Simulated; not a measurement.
## What uniaxial strain ε_xx = +1.09 % does to BeTe

Base system: BeTe in the zinc blende structure (space group F-43m, No. 216; a = 5.6637 Å). Axes: x, y, z lie along the cube axes.

It is then changed as follows: the cell is stretched by 1.09 % along x with no lateral relaxation, atoms relaxed at fixed cell.

Calculations: PBE, PAW, 420 eV (scalar-relativistic without spin-orbit coupling). Settings: 10×10×10 k-points, 0.05 eV Fermi–Dirac smearing.

The volume per atom rises by 0.25 Å³ (22.71 Å³ → 22.96 Å³) and the shortest interatomic distance grows by 0.009 Å, from 2.452 Å to 2.461 Å. The energy grows by 0.8 meV/atom and the pressure (mean of the normal stresses, compression positive) goes from zero to -0.60 GPa. The band gap drops by 0.02 eV to 2.01 eV and the gap character is indirect, Γ → X. The smallest direct gap decreases by 0.04 eV to 3.60 eV and the electron mass is still 1.9 mₑ along k, 0.26 mₑ across (at X). The valence-band top at Γ (three highest levels, from the VBM) goes from 0.00, 0.00, 0.00 eV to 0.00, 0.00, -0.06 eV and the valley order (the lowest conduction-band minima on the path, energy above the VBM, named in the base's zone) goes from X along ⟨100⟩ 2.03 eV; L along ⟨111⟩ 3.04 eV to X along [001] 2.01 eV; X along [100] 2.08 eV; L along [1-11] 2.99 eV. The stress (xx, yy, zz, yz, xz, xy; compression positive) comes out as (-1.03, -0.38, -0.38, 0.00, 0.00, 0.00) GPa.

Spin-orbit coupling, missing from the scalar runs, can matter with Te. Effective masses come from finite differences of ±0.01 Å⁻¹. Along k means along the line from Γ to the band edge. Stability against distortions was not tested. Labels are those of the standard path for the cell's own space group.
